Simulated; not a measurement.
**Planar faults of Cu**

In-plane lattice held at the perfect crystal's; energies per fault against the perfect crystal. Materials are held in the type named, stable or not.

Calculation: PBE (plane waves to 420 eV, PAW). Spin–orbit coupling is left out.

```tsv
fault	layers in the cell	energy (mJ/m²)	excess height (Å)
extrinsic fault in 3C	10	45	+0.01
E fault in 2H	11	-70	-0.03
I1 fault in 2H	12	-25	-0.01
I2 fault in 2H	14	-50	-0.02
intrinsic fault in 3C	8	45	+0.01
twin boundary in 3C	12	___	+0.01
```

**Question.** What belongs in the gaps?

**Answer.** 
- twin boundary in 3C, energy (mJ/m²): 20
